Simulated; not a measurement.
Base system: Sn (space group I4_1/amd, No. 141; relaxed with 0.1 eV smearing).

```
Sn
1.0
   -2.97480     2.97480     1.60677
    2.97480    -2.97480     1.60677
    2.97480     2.97480    -1.60677
Sn
2
Direct
  0.75000   0.25000   0.50000
  0.00000   0.00000   0.00000
```

Cartesian axes are those of the cell as printed.

All numbers come from PBE (plane waves to 420 eV, PAW, no spin-orbit coupling), earlier PAW set.

Base values:

```
Item                             Value
-----------------------------  -------
Shortest interatomic distance  3.081 Å
```

One thing is altered: tensor shear ε_yz = −2.17 % (engineering shear γ = -0.0434), atoms relaxed at fixed cell.

### Question
What happens to the stress, shortest interatomic distance and energy relative to the base?

### Answer
The stress (xx, yy, zz, yz, xz, xy; compression positive) is (0.1, 0.1, 0.1, 0.8, 0.0, 0.0) GPa; the shortest interatomic distance falls by 0.007 Å to 3.074 Å; the energy goes up by 3.2 meV/atom.

The cells carry an imposed strain or load. Whether these cells are dynamically stable was not tested.

The program is an electronic-structure code.
